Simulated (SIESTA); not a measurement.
Short convergence ladders for a (110) slab of Fe (cut from a parent of space group no. 229; 3 atoms in the cell)

```
CELL_PARAMETERS angstrom
      2.47804     0.00000     0.00000
     -3.30405     2.33631     0.00000
      0.00000     0.00000    18.04659
ATOMIC_POSITIONS crystal
  Fe 0.00000 0.75000 0.38788
  Fe 0.00000 0.25000 0.50000
  Fe 0.00000 0.75000 0.61211
```
Moments meant for the start (each program seeds them in its own way; μB, in the order of the atoms Fe Fe Fe): 4.0 4.0 4.0.

Base method: GGA PBE, numerical atomic orbitals DZP, PseudoDojo PBE standard norm-conserving potentials (rewritten from UPF to PSML) (SIESTA).

Base settings: XC.functional = GGA; XC.authors = PBE; potentials = PseudoDojo PBE standard; PAO.BasisSize = DZP; PAO.EnergyShift = 0.01 Ry; MeshCutoff = 300 Ry; kgrid.MonkhorstPack = 10 10 1; OccupationFunction = MP; OccupationMPOrder = 0; ElectronicTemperature = 0.1 eV.

Core times come from one kind of shared machine, to one figure; runs under 30 s give none.

**The k-point mesh**

Only quantities that move along the ladder and can be compared are tabulated.

| kgrid.MonkhorstPack | free energy less the last step's (meV/atom) | largest difference of a force vector from the last step's (eV/Å) | net moment (μB/atom) | core time / last (rough) |
|---|---|---|---|---|
| 4 4 1 | -14.54 | 0.008 | 2.563 | 0.3 |
| 6 6 1 | -14.63 | 0.000 | 2.655 | 0.2 |
| 9 9 1 | -8.08 | 0.007 | 2.688 | 0.2 |
| 10 10 1 | 5.20 | 0.014 | 2.677 | 0.3 |
| 14 14 1 | -1.20 | 0.002 | 2.670 | 0.3 |
| 42 42 1 | 0.00 | 0.000 | 2.690 | 1 |

Coarsest kgrid.MonkhorstPack that holds the free energy within 2 meV/atom: not settled: the last two steps still differ by 1.2 meV/atom, over half the tolerance, so the ladder does not show it.

Coarsest kgrid.MonkhorstPack that holds the net moment within 0.05 μB/atom of the last step, with all finer ones: 6 6 1, at about 0.2 of the last step's time; the step before is off by 0.13 μB/atom.

Coarsest kgrid.MonkhorstPack that holds the forces within 0.01 eV/Å of the last step, with all finer ones: 14 14 1, at about 0.3 of the last step's time; the step before is off by 0.014 eV/Å.

Two neighbours can agree and both be off: 4 4 1 and 6 6 1 differ by 0.09 meV/atom in the free energy, yet lie about 15 meV/atom from the last step.

**The depth of the slab**

On a (110) slab of Fe (cut from a parent of space group no. 229; 1 atoms in the cell), and deeper slabs.

Surface energy = (E_slab − N e_bulk)/2A, with e_bulk from the bulk crystal on its finest mesh (2192 k-points); errors per atom of slab and bulk, whose meshes differ, grow with N. The bulk cell stands at -10.1 GPa at this level, so the slab is strained in the plane.

The mesh stays at the base's, so the ladder's end is converged at best in this setting alone.

Only quantities that move along the ladder and can be compared are tabulated; forces are left out, as grid noise moves with the cell.

```tsv
atoms	unrelaxed surface energy (J/m²)	core time / last (rough)
1	3.219	–
3	3.124	0.05
4	3.113	0.08
7	3.127	0.2
9	3.135	0.4
11	3.143	1
```

Smallest size that holds the unrelaxed surface energy within 0.05 J/m² of the last step, with all finer ones: 3, at about 0.05 of the last step's time; the step before is off by 0.075 J/m².

On the base run: the starting cell has typed, rounded lattice constants, without a prior relaxation at this level. The slab is cut from that crystal, and its faces are unrelaxed. Its lattice was rescaled by up to half a per cent. The magnetic order is the one reached from the typed start; others were not searched systematically. Values carry the incompleteness of an atom-centred basis.
